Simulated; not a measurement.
The starting structures come from a database of crystals and need not be the phases stable at ambient conditions.

## Evanescent states of RuS₂ (Pa-3, not sure to be the ambient phase, 12 atoms a cell, 14.9 Å³ an atom) along the normal of (001)

Calculation: r2SCAN (plane waves, PAW).

The gap is the functional's own. No spin-orbit coupling. Mid-gap values are interpolated on the energy grid.

Energies count from the highest valence level on a 6×6×6 k-mesh. The true valence-band top lies slightly higher, between mesh points, so the 0.03 eV row is nearer the band edge than its energy suggests and its κ is small for that reason; κ is the least over a 6×6 mesh across the current.

```
E (eV)  κ (1/Å)  where
------  -------  -----
0.03      0.035      Γ
0.09      0.100      Γ
0.15      0.134      Γ
0.21      0.160      Γ
0.27      0.182      Γ
0.33      0.200      Γ
0.39      0.210      Γ
0.45      0.200      Γ
0.51      0.189      Γ
0.57      0.177      Γ
0.63      0.164      Γ
0.69      0.148      Γ
0.75      0.130      Γ
0.81      0.108      Γ
0.87      0.079      Γ
0.93      0.022      Γ
```

**Question.** How thick must the barrier be to attenuate the transmission by 10^6 when the electrodes' Fermi level lies at 0.09 eV, and what attenuation does that film give at 0.03 eV?

**Answer.** d = 6 ln 10 / (2 × 0.100) = 69.1 Å. At 0.03 eV it gives 6 × 0.035/0.100 = 2.1 decades.
